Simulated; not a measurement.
The starting structures come from a database of crystals and need not be the phases stable at ambient conditions.

Evanescent states of CuH (P6_3mc, not sure to be the ambient phase, 4 atoms a cell, 7.9 Å³ an atom) along the normal of (100)

All values below come from r2SCAN (plane waves, PAW).

The gap is the functional's own, uncorrected, and κ follows it; spin-orbit coupling is left out.

Energies count from the valence-band top; κ is the least over a 10×8 mesh across the current, and a finer mesh could find a lower one.

```csv
E (eV),κ (1/Å),where
0.03,0.052,off Γ
0.07,0.089,off Γ
0.12,0.115,off Γ
0.17,[?],off Γ
0.23,[?],off Γ
0.28,[?],off Γ
0.33,[?],off Γ
0.38,[?],off Γ
0.42,[?],off Γ
0.47,[?],off Γ
0.53,[?],off Γ
0.57,0.140,off Γ
0.62,0.140,off Γ
0.68,0.140,off Γ
```

Question: Some entries are withheld; supply them.

Answer: 
- 0.17, κ (1/Å): 0.124
- 0.23, κ (1/Å): 0.128
- 0.28, κ (1/Å): 0.131
- 0.33, κ (1/Å): 0.133
- 0.38, κ (1/Å): 0.135
- 0.42, κ (1/Å): 0.137
- 0.47, κ (1/Å): 0.138
- 0.53, κ (1/Å): 0.139
